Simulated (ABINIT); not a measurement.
## Short convergence ladders for I (Cm, 4 atoms in the cell)

```xyz
4
Lattice="2.4022 -3.6459 0.0000 2.4022 3.6459 0.0000 0.0000 0.0000 9.8194" Properties=species:S:1:pos:R:3 pbc="T T T"
I      4.0645     0.0000     8.7205
I      3.1421     0.0000     3.7608
I      1.6623     0.0000     6.0586
I      0.7399     0.0000     1.1489
```

Base method: PBE, norm-conserving pseudopotentials (PseudoDojo nc-sr-05 PBE standard) (plane waves; ABINIT).

Base settings: pseudos = [I.upf]; ecut = 35 Ha; ixc = 11; occopt = 3; tsmear = 0.02 eV; ngkpt = 2 2 1; nshiftk = 1; shiftk = 0 0 0; potentials = PseudoDojo nc-sr-05 PBE standard; nband = 19.

The count of work is k-points × plane waves × bands × iterations; it is no time. Core times come from one kind of shared machine, to one figure; runs under 30 s give none.

**The plane-wave cutoff**

The mesh stays at the base's, so the ladder's end is converged at best in this setting alone.

Only quantities that move along the ladder and can be compared are tabulated; the gap is left out on so coarse a mesh.

| ecut | free energy less the last step's (meV/atom) | pressure (GPa) | largest difference of a force vector from the last step's (eV/Å) | count of work / last | core time / last (rough) |
|---|---|---|---|---|---|
| 12 Ha | 109.27 | 0.52 | 0.020 | 0.048 | – |
| 14 Ha | 78.61 | 0.47 | 0.011 | 0.060 | – |
| 16 Ha | 59.32 | 0.76 | 0.007 | 0.074 | – |
| 19 Ha | 54.70 | 0.91 | 0.005 | 0.094 | – |
| 24 Ha | 34.59 | 0.57 | 0.004 | 0.14 | – |
| 32 Ha | 2.47 | 0.86 | 0.002 | 0.22 | 0.2 |
| 35 Ha | 1.05 | 0.93 | 0.002 | 0.24 | 0.3 |
| 42 Ha | 0.55 | 0.93 | 0.001 | 0.33 | 0.4 |
| 84 Ha | 0.00 | 0.94 | 0.000 | 1.0 | 1 |

Coarsest ecut that holds the pressure within 0.2 GPa of the last step, with all finer ones: 32 Ha, at 0.22 of the last step's count of work and about 0.2 of the last step's time; the step before is off by 0.37 GPa.

Coarsest ecut that holds the forces within 0.005 eV/Å of the last step, with all finer ones: 19 Ha, at 0.094 of the last step's count of work; the step before is off by 0.007 eV/Å.

Coarsest ecut that holds the free energy within 5 meV/atom of the last step, with all finer ones: 32 Ha, at 0.22 of the last step's count of work and about 0.2 of the last step's time; the step before is off by 35 meV/atom.

Two neighbours can agree and both be off: 12 Ha and 14 Ha differ by 0.05 GPa in the pressure, yet both lie more than 0.4 GPa below the last step.

**The cutoff for other potential files**

Level: DFT, PBE, plane waves, norm-conserving pseudopotentials (PseudoDojo nc-sr-05 PBE stringent).

In this ladder: nband = 63; potentials = PseudoDojo nc-sr-05 PBE stringent.

The mesh stays at the base's, so the ladder's end is converged at best in this setting alone.

Only quantities that move along the ladder and can be compared are tabulated; the gap is left out on so coarse a mesh.

```tsv
ecut	free energy less the last step's (meV/atom)	pressure (GPa)	largest difference of a force vector from the last step's (eV/Å)	count of work / last	core time / last (rough)
25 Ha	43628.70	-537.14	0.103	0.11	0.06
31 Ha	12186.90	-213.09	0.048	0.15	0.1
39 Ha	1591.76	-43.15	0.004	0.22	0.2
48 Ha	74.19	-2.57	0.001	0.30	0.2
68 Ha	1.01	1.04	0.001	0.50	0.4
112 Ha	0.00	1.05	0.000	1.0	1
```

Coarsest ecut that holds the pressure within 0.2 GPa of the last step, with all finer ones: 68 Ha, at about 0.4 of the last step's time; the step before is off by 3.6 GPa.

Coarsest ecut that holds the free energy within 5 meV/atom of the last step, with all finer ones: 68 Ha, at about 0.4 of the last step's time; the step before is off by 74 meV/atom.

Coarsest ecut that holds the forces within 0.02 eV/Å of the last step, with all finer ones: 39 Ha, at 0.22 of the last step's count of work and about 0.2 of the last step's time; the step before is off by 0.048 eV/Å.

At the lowest cutoff the pressure lies 538 GPa under the last step's, the usual sign of Pulay stress in an incomplete plane-wave basis.

**The cutoff for other potential files**

Level: DFT, PBE, plane waves, PAW (JTH v2.0 PBE PAW).

In this ladder: pseudos = [I.GGA_PBE-JTH.xml]; potentials = JTH v2.0 PBE PAW; pawxcdev = 0. Moved along: pawecutdg.

The mesh stays at the base's, so the ladder's end is converged at best in this setting alone.

Only quantities that move along the ladder and can be compared are tabulated; the gap is left out on so coarse a mesh.

```tsv
ecut	free energy less the last step's (meV/atom)	largest difference of a force vector from the last step's (eV/Å)	count of work / last	core time / last (rough)
9 Ha	5.13	0.008	0.089	–
11 Ha	2.76	0.011	0.12	–
14 Ha	1.03	0.004	0.19	–
17 Ha	0.43	0.003	0.26	–
20 Ha	0.21	0.002	0.33	0.4
30 Ha	0.02	0.001	0.58	0.5
40 Ha	0.00	0.000	1.0	1
```

Coarsest ecut that holds the free energy within 2 meV/atom of the last step, with all finer ones: 14 Ha, at 0.19 of the last step's count of work; the step before is off by 2.8 meV/atom.

On the base run: the starting cell has typed, rounded lattice constants, without a prior relaxation at this level. Its lattice was rescaled by up to half a per cent. One atom was moved a little off its site on purpose. The mesh is very coarse (it stands for a supercell whose shortest vector is 9 Å): a converged loop gives no converged values here.
